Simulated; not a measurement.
Start from ZnS in the zinc blende structure (space group F-43m, No. 216).

```yaml
crystal:
  lattice:
    - [0.00000, 2.72172, 2.72172]
    - [2.72172, 0.00000, 2.72172]
    - [2.72172, 2.72172, 0.00000]
  atoms:
    - { symbol: Zn, position: [0.00000, 0.00000, 0.00000] }
    - { symbol: S, position: [0.25000, 0.25000, 0.25000] }
```

Cartesian axes are those of the cell as printed.

All numbers come from PBE, PAW, 420 eV (no spin-orbit coupling).

Strains are applied to the cell and any free atomic positions relax.

One change was made to it. Results:

The valence-band top at Γ (three highest levels, from the VBM) becomes 0.00, -0.05, -0.05 eV (base: 0.00, 0.00, 0.00 eV); the pressure (mean of the normal stresses, compression positive) rises by 1.08 GPa to 1.09 GPa; the shortest interatomic distance drops by 0.012 Å, from 2.357 Å to 2.345 Å.

**Question.** What was done to the base?
A. uniaxial strain ε_zz = −2.00 %
B. uniaxial strain ε_zz = −0.50 %
C. uniaxial strain ε_zz = −3.00 %
D. uniaxial strain ε_zz = −1.50 %
E. uniaxial strain ε_zz = +1.00 %

**Answer.** D, uniaxial strain ε_zz = −1.50 %. For comparison, the valence-band top at Γ in the other runs: uniaxial strain ε_zz = −2.00 % gives 0.00, -0.07, -0.07 eV; uniaxial strain ε_zz = −0.50 % gives 0.00, -0.02, -0.02 eV; uniaxial strain ε_zz = +1.00 % gives 0.00, 0.00, -0.03 eV; uniaxial strain ε_zz = −3.00 % gives 0.00, -0.10, -0.10 eV.

The levels and masses belong to the bands next to the band gap. Stability against distortions was not tested.
